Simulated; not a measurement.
Take Cs$_{2}$AgBiBr$_{6}$ (space group Fm-3m, No. 225; a = 10.9963 Å) as the base. Axes: x, y, z lie along the cube axes.

The values are results of LDA (plane waves to 420 eV, PAW, without spin-orbit coupling), not measurements.

The change: uniaxial strain ε_zz = +0.75 %, all other strain components held at zero; the atoms relax in the strained cell.

Problem. Predict the stress tensor and what it implies for the stiffness.

Solution. Stress of the strained cell less that of the base (GPa, compression positive):
```
  -0.15    0.00    0.00
   0.00   -0.15    0.00
   0.00    0.00   -0.42
```

Then −Δσ_ii/ε with ε = 0.0075 gives relaxed-ion elastic constants: C33 ≈ 56 GPa.

Whether these cells are dynamically stable was not tested.

The program is an electronic-structure code.
